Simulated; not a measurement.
# Response to strain in SiSe2

Consider SiSe$_{2}$ (space group Ibam, No. 72; a = 6.301 Å, b = 9.302 Å, c = 5.856 Å; made of chains). Axes: x, y, z lie along a, b, c of the conventional cell.

Strains are applied to the cell and any free atomic positions relax; under biaxial strain the out-of-plane vector relaxes too.

All numbers come from plane-wave PAW DFT at the PBEsol level (unnamed code 420 eV), without spin-orbit coupling.

Candidates:
(a) isotropic strain −0.51 %
(b) strain tensor (xx, yy, zz, yz, xz, xy) = (+1.70, +1.06, −1.00, −0.94, +0.22, +0.76) %
(c) biaxial strain −1.99 %, plane normal [001], relaxed out of plane

For the base:

- Smallest direct gap = 1.71 eV

Order them by smallest direct gap, highest first.

(b) strain tensor (xx, yy, zz, yz, xz, xy) = (+1.70, +1.06, −1.00, −0.94, +0.22, +0.76) % (1.74 eV), (a) isotropic strain −0.51 % (1.68 eV), (c) biaxial strain −1.99 %, plane normal [001], relaxed out of plane (1.64 eV)

A biaxial case was relaxed in a doubled cell and then solved in the primitive one. Stability against distortions was not tested. No dispersion term is included in the PBEsol runs.
